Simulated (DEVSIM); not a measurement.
Structure: GaP p-i-n diode, at 300 K.

Layer 1 from the left is GaP, thickness (μm) 0.100, Na (cm⁻³) 2.9e18, τn (s) 9.2e-7, τp (s) 9.2e-7. Layer 2 from the left is GaP, thickness (μm) 8.40, Nd (cm⁻³) 1.1e11, τn (s) 9.2e-7, τp (s) 9.2e-7. Layer 3 from the left is GaP, thickness (μm) 3.10, Nd (cm⁻³) 8.1e18, τn (s) 9.2e-7, τp (s) 9.2e-7.

Left contact: ohmic. Right contact: ohmic. Voltage is applied to the left contact. Recombination: SRH at mid-gap, radiative. Mobility is constant in doping.

This is a model device: material constants are rounded textbook-type values typed into the input, and sizes, dopings and lifetimes were drawn at random. Values at 300 K.

GaP: gap (eV) 2.26, affinity (eV) 3.8, permittivity 11.1, Nc (cm⁻³) 1.8e19, Nv (cm⁻³) 1.9e19, μn (cm²/Vs) 250, μp (cm²/Vs) 150, B (cm³/s) 1e-13.

Simulated with DEVSIM: 1D drift-diffusion, Boltzmann statistics, complete ionisation; no tunnelling, impact ionisation, image-force lowering or self-heating.

What does the simulation give for the dark forward voltage at 100 A/cm², the potential step across the device at zero bias, the dark forward voltage at 1 A/cm²?

dark forward voltage at 100 A/cm² 1.986 V; potential step across the device at zero bias 2.191 V; dark forward voltage at 1 A/cm² 1.831 V.
